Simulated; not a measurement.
Consider the following.

End structure of a Pt slab with (111) faces (9 atoms a cell, 9 planes), at the in-plane lattice given:

```yaml
crystal:
  lattice:
    - [2.77186, 0.00000, 0.00000]
    - [1.38593, 2.40050, 0.00000]
    - [0.00000, 0.00000, 36.50000]
  atoms:
    - { symbol: Pt, position: [0.33333, 0.33333, 0.21918] }
    - { symbol: Pt, position: [0.66667, 0.66667, 0.28118] }
    - { symbol: Pt, position: [0.00000, 0.00000, 0.34319] }
    - { symbol: Pt, position: [0.33357, 0.33347, 0.40691] }
    - { symbol: Pt, position: [0.66681, 0.66614, 0.47079] }
    - { symbol: Pt, position: [0.99969, 0.99886, 0.53464] }
    - { symbol: Pt, position: [0.33258, 0.33224, 0.59834] }
    - { symbol: Pt, position: [0.66576, 0.66537, 0.66190] }
    - { symbol: Pt, position: [0.99926, 0.99765, 0.72608] }
```

Model: 9-atom slab, 12x12x1 mesh, Fermi-Dirac 0.1 eV, dipole correction, 3 atoms held, the rest relaxed; no symmetry held; no spin, no spin-orbit, no U.

**Question.** Predict the work function of the top face from PBE.

**Answer.** 5.72 eV
